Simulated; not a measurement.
Input for a slab of composition MoS2 (two layers of the same orientation, 6 atoms a cell, 9.1 Å from the lowest to the highest atom as typed and 9.2 Å once relaxed), a constructed model, named by its composition alone, at the in-plane lattice given, and its output, shortened (many SCF lines, notices, the band table are left out).

Input:
```yaml
crystal:
  lattice:
    - [3.161, 0.0, 0.0]
    - [-1.5805, 2.737506, 0.0]
    - [0.0, 0.0, 27.0]
  atoms:
    - { symbol: Mo, position: [0.666667, 0.333333, 0.35207902] }
    - { symbol: S, position: [0.333333, 0.666667, 0.2962963] }
    - { symbol: S, position: [0.333333, 0.666667, 0.40786173] }
    - { symbol: Mo, position: [0.33333367, 0.66666633, 0.57660742] }
    - { symbol: S, position: [0.99999967, 0.00000033, 0.5208247] }
    - { symbol: S, position: [0.99999967, 0.00000033, 0.63239014] }
basis:
  ecutwfc: 420
  ecutrho_ratio: 4
  xc_grid: 2
  fft_grid_basis: typed
kpoints:
  mp_grid: { grid: [9, 9, 1] }
hamiltonian:
  xc: pbe
  dispersion: d3bj
  pseudopotentials: { kind: paw }
scf:
  n_extra_bands: 8
  occupations: { method: fermi_dirac, width: 0.025 }
efield:
  axis: 3
  dipole_correction: true
relax:
  f_tol: 0.03
  max_steps: 120
  adjacent_minimum: "off"
output:
  forces: true
  dos: { e_range: [-8.0, 4.0], de: 0.1, projected: true }
  write_density: true
  volumetric_format: npy
  bader: true
  band_densities:
    - { e_range: [-1.5, 0.0] }
    - { e_range: [0.0, 1.5] }
```

```
Relaxation: its limit of steps is 120 (relax.max_steps)
Pseudopotentials: kind: paw
Pseudopotential: Mo, paw, valence charge 14
Pseudopotential: S, paw, valence charge 6
Functional definition: PBE
Crystal: 6 atoms, lattice volume = 233.638 Å³
Basis set: ecut = 420 eV, 4495 PW (Γ), exchange–correlation on 48×48×384 points (8 copies of the dense FFT grid, shifted against one another)
Bands: 34, of which v1, the nominal top of the filled ones, is band 26 counted from 1 (25 counted from 0)
Symmetry: 6 space group operations
Space group: P3m1 (ITA 156), of the structure as read, at distance tolerance 6.2e-5 Å
k-points: 12 of 81 (time reversal used)
Initial density: superposition of atomic densities (neutral atoms: chi_scale 0, normalization atom), corrected by the library's trained network
Initial wavefunctions: pseudopotential atomic-orbital guess
Eigensolver: davidson
Functional: x = pbe(κ = 0.804, μ = 0.2195149727645171), c = pbe(β = 0.06672455060314922)
SCF iter   1: F=—  HF=-13527.656257 eV  |F-HF|=—  |Δ(HF+E_count)|=         —  Δρ=4.02e-3  dr2=5.54e-2  ethr=1.77e-3  p=-0.000 e·Å  D=-2.74e-4 V/Å  ΔV_dip=0.01 eV  dr2_dipole=1.21e-4  V_vac-E_F(+/−)=4.95/4.95 eV  ⟨swp⟩=11.8  Hψ=2440  notcnv=0
all-band conjugate gradients solve this SCF's bands
preconditioner: auto → Resta (q_TF=auto, 2.124 Å⁻¹)
SCF iter   2: F=—  HF=-13527.661712 eV  |F-HF|=—  |Δ(HF+E_count)|=   5.45e-3  Δρ=2.34e-3  dr2=2.04e-2  ethr=1.07e-4  p=0.002 e·Å  D=1.48e-3 V/Å  ΔV_dip=-0.04 eV  dr2_dipole=1.22e-7  V_vac-E_F(+/−)=4.98/5.02 eV  ⟨swp⟩=3.2  Hψ=759  notcnv=0  defer=33
SCF iter   3: F=—  HF=-13527.662524 eV  |F-HF|=—  |Δ(HF+E_count)|=   8.13e-4  Δρ=1.51e-3  dr2=1.57e-3  ethr=3.93e-5  p=0.002 e·Å  D=1.41e-3 V/Å  ΔV_dip=-0.04 eV  dr2_dipole=8.23e-6  V_vac-E_F(+/−)=4.92/4.96 eV  ⟨swp⟩=2.2  Hψ=545  notcnv=0  defer=33
SCF iter   4: F=—  HF=-13527.665459 eV  |F-HF|=—  |Δ(HF+E_count)|=   2.93e-3  Δρ=2.21e-4  dr2=9.30e-5  ethr=3.03e-6  p=0.003 e·Å  D=2.25e-3 V/Å  ΔV_dip=-0.06 eV  dr2_dipole=1.36e-8  V_vac-E_F(+/−)=4.87/4.93 eV  ⟨swp⟩=2.2  Hψ=657  notcnv=0  defer=33
SCF iter   5: F=—  HF=-13527.665504 eV  |F-HF|=—  |Δ(HF+E_count)|=   4.45e-5  Δρ=7.19e-5  dr2=2.85e-5  ethr=1.79e-7  p=0.003 e·Å  D=2.31e-3 V/Å  ΔV_dip=-0.06 eV  dr2_dipole=2.62e-7  V_vac-E_F(+/−)=4.86/4.92 eV  ⟨swp⟩=3.1  Hψ=831  notcnv=0  defer=33
SCF iter   6: F=-13527.665502 eV  HF=-13527.665502 eV  |F-HF|=2.45e-7  |Δ(HF+E_count)|=   1.62e-6  Δρ=2.59e-5  dr2=3.24e-6  ethr=4.33e-8  p=0.003 e·Å  D=2.38e-3 V/Å  ΔV_dip=-0.06 eV  dr2_dipole=5.88e-11  V_vac-E_F(+/−)=4.86/4.92 eV  ⟨swp⟩=8.2  Hψ=1568
SCF 1 converged in 6 iterations: F = -13527.665502 eV  dr2 = 3.24e-6
relax step   1: F+E_penalty+E_count = -13527.66550206 eV  Δ(F+E_penalty+E_count) = +0.000e0 eV  max|allowed force component| = 1.209e0 eV/Å  Δτ_max = 0.0000 Å  (6 SCF iters, dr2 threshold 2.25e-5 eV, accepted)
Initial density: handed on by an earlier stage of this run
Initial wavefunctions: those handed on with the density
preconditioner: auto → Resta (q_TF=auto, 2.124 Å⁻¹)
SCF 2 converged in 6 iterations: F = -13527.768902 eV  dr2 = 2.00e-5
relax step   2: F+E_penalty+E_count = -13527.76890152 eV  Δ(F+E_penalty+E_count) = -1.034e-1 eV  max|allowed force component| = 5.493e-1 eV/Å  Δτ_max = 0.1936 Å  (6 SCF iters, dr2 threshold 9.13e-5 eV, accepted)
preconditioner: auto → Resta (q_TF=auto, 2.124 Å⁻¹)
SCF 3 converged in 7 iterations: F = -13527.800938 eV  dr2 = 5.11e-6
relax step   3: F+E_penalty+E_count = -13527.80093765 eV  Δ(F+E_penalty+E_count) = -3.204e-2 eV  max|allowed force component| = 1.998e-2 eV/Å  Δτ_max = 0.1247 Å  (7 SCF iters, dr2 threshold 1.89e-5 eV, accepted)
preconditioner: auto → Resta (q_TF=auto, 2.124 Å⁻¹)
SCF iter   3: F=—  HF=-13527.800941 eV  |F-HF|=—  |Δ(HF+E_count)|=   2.27e-7  Δρ=7.47e-6  dr2=2.90e-7  ethr=4.22e-9  p=0.004 e·Å  D=2.78e-3 V/Å  ΔV_dip=-0.08 eV  dr2_dipole=3.28e-10  V_vac-E_F(+/−)=4.78/4.85 eV  ⟨swp⟩=2.0  Hψ=490  notcnv=0
SCF 4 converged in 4 iterations: F = -13527.800941 eV  dr2 = 1.65e-8
relax step   4: F+E_penalty+E_count = -13527.80094140 eV  Δ(F+E_penalty+E_count) = -3.753e-6 eV  max|allowed force component| = 1.943e-2 eV/Å  Δτ_max = 0.0000 Å  (4 SCF iters, accepted)
the relaxation is at rest under the 6 symmetry operations that the run kept from its start: a minimum is not shown …
SCF converged after 4 iterations
Stability not checked (too_few_readings)
Free energy (F): -13527.800941 eV
Harris-Foulkes:  -13527.800941 eV  (|F-HF|=1.19e-8)
Internal energy: -13527.800941 eV  (E = F + TS)
E sigma→0 (E₀):  -13527.800941 eV
Fermi energy:    2.595662 eV
Dipole field:    D = 0.002734 V/Å  (p = 0.003530 e·Å, saw-weighted, corrected)
Levels:          The Fermi level and band energies are counted from a zero that moves with the ramp; work functions are not
--- Per-component energies (eV) ---
  E_band       = -767.397257
  E_kinetic    = 1312.735540
  E_local      = -47077.363274  (includes V_loc(G=0)·N_el)
  E_nonlocal   = 398.386241
  E_hartree    = 22857.982848
  E_xc         = -757.291933
  E_vxc        = -810.381963  (∫ρ·V_xc dr)
  E_paw        = -8803.104547  (= ΣΔE_a)
  E_vpaw       = -306.738353  (= ΣTr[D̂ρ^β])
  E_aug_tail   = 0.000082  (compensation charges beyond the density's cutoff)
  E_efield     = 0.000005  (sawtooth field / dipole correction)
  E_vefield    = -0.000009  (∫n·V_field dr)
  E_ewald      = 18543.099696
  E_disp       = -2.245599  (pairwise vdW)
  E_smearing   = -0.000000  (= −TS)
  E_closure    = 0.000000  (closes the sum)
  Σ components = -13527.800941   (vs F -13527.800941, Δ=0.00e0)
  [band-id]    e_kinetic+e_local+e_nonlocal+2·e_hartree+e_vxc+e_vpaw+e_augmentation_tail+e_vefield = -767.396040   (vs E_band -767.397257, Δ=1.22e-3)
--- Forces (eV/Å), atoms counted from 1 ---
  atom   1  Mo     0.00000000     0.00000000     0.00374973
  atom   2  S      0.00000000     0.00000000     0.01943011
  atom   3  S     -0.00000000     0.00000000    -0.01122790
  atom   4  Mo     0.00000000     0.00000000    -0.01348494
  atom   5  S     -0.00000000     0.00000000     0.01857829
  atom   6  S      0.00000000     0.00000000    -0.01702086
  max |Σ_I F_I| component: 2.44e-5 eV/Å
--- Relaxed structure (4 steps of the walk, 4 accepted, 0 SCFs on fresh bases) ---
  F+E_penalty+E_count = -13527.80094140 eV   max|allowed force component| = 1.943e-2 eV/Å
  atoms:
    - { symbol: Mo, position: [0.6666666666666667, 0.3333333333333333, 0.352534735914517] }
    - { symbol: S, position: [0.33333333333333337, 0.6666666666666666, 0.29452759879502904] }
    - { symbol: S, position: [0.33333333333333337, 0.6666666666666666, 0.41040037836013266] }
    - { symbol: Mo, position: [0.3333333333333333, 0.6666666666666666, 0.5761838198256067] }
    - { symbol: S, position: [1.0, -2.5267508977298015e-17, 0.5182602417559531] }
    - { symbol: S, position: [1.0, -2.5267508977298015e-17, 0.634152535348762] }
--- Bader charges: 6 sites ---
  site symbol  charge [e]  shift [e]
     0     Mo      1.2304     0.0020
     1      S     -0.6158     0.0010
     2      S     -0.6161     0.0010
     3     Mo      1.2299     0.0020
     4      S     -0.6126     0.0010
     5      S     -0.6157     0.0010
  estimated error of the sums over rays = 7.8e-4 e
--- Band densities, each state counted as filled ---
  window                                       electrons  max residual (eV)  cut levels
  e_range: [-1.5, 0]                            1.333333             2.0e-6           0
  e_range: [0, 1.5]                             5.580247             4.5e-4           0
```
